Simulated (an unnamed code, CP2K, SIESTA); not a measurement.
# One structure in several programs: a (001) slab of Al2Au (cut from a parent of space group no. 225; 6 atoms in the cell)

Self-consistent single point, at a second geometry (atoms moved at random). First geometry:

```
Al2Au
1.0
    4.22217     0.00000     0.00000
   -4.22217     4.22217     0.00000
    0.00000     0.00000    20.50350
Al Au
4 2
Cartesian
  2.11108   0.00000  11.00240
  0.00000   2.11108  11.00240
  0.00000   2.11108   7.99999
  2.11108   0.00000   7.99999
  0.00000   0.00000  12.50351
  2.11108   2.11108   9.50120
```

Second geometry:
```
CELL_PARAMETERS angstrom
      4.22217     0.00000     0.00000
     -4.22217     4.22217     0.00000
      0.00000     0.00000    20.50350
ATOMIC_POSITIONS crystal
  Al 0.52216 0.00607 0.53514
  Al 0.52009 0.50984 0.53614
  Al 0.47144 0.48795 0.39048
  Al 0.49487 0.99811 0.38982
  Au 0.98755 0.99604 0.61111
  Au 0.00389 0.50198 0.46409
```

Shared settings, as the unnamed code writes them: kpoints.mp_grid.grid = 10 10 1; scf.occupations.method = fermi_dirac; scf.occupations.width = 0.1 eV. Potentials and cutoffs stand in the table.

| code | model | ΔF from the first geometry (meV/atom) | largest force (eV/Å) | cutoff |
|---|---|---|---|---|
| unnamed code | PBE, default PAW files | 15.4 | 0.992 | default |
| CP2K | PBE, GPW, DZVP-MOLOPT-SR-GTH basis, GTH-PBE potentials (GTH_POTENTIALS) | 15.2 | 0.870 | grid 500 Ry |
| SIESTA | GGA PBE, numerical atomic orbitals DZP, PseudoDojo PBE standard norm-conserving potentials (rewritten from UPF to PSML) | 15.7 | 0.922 | grid 300 Ry |

Size of the force on each atom (eV/Å): Sizes of forces hide their directions.

```csv
code,Al1,Al2,Al3,Al4,Au5,Au6
unnamed code,0.844,0.771,0.599,0.321,0.992,0.227
CP2K,0.870,0.786,0.681,0.415,0.859,0.248
SIESTA,0.899,0.813,0.678,0.398,0.922,0.236
```

On the unnamed code's run: spin-orbit coupling is off. The two faces of this cut differ, and no dipole correction was used.

The spread over the programs that give each value: ΔF from the first geometry within 0.5 meV/atom; largest force within 0.122 eV/Å.

CP2K and SIESTA use small atom-centred bases, whose incompleteness enters pressures, forces and empty levels differently from a plane-wave cutoff.

The starting cell comes from a database of computed structures (which also holds hypothetical and non-ambient phases and stackings), without a prior relaxation at this level. The slab is cut from that crystal, and its faces are unrelaxed. Its lattice was rescaled in the plane by a random factor within 2.5 % of one. For this run, on top of that: atoms moved at random.

Keys are those of the unnamed code.
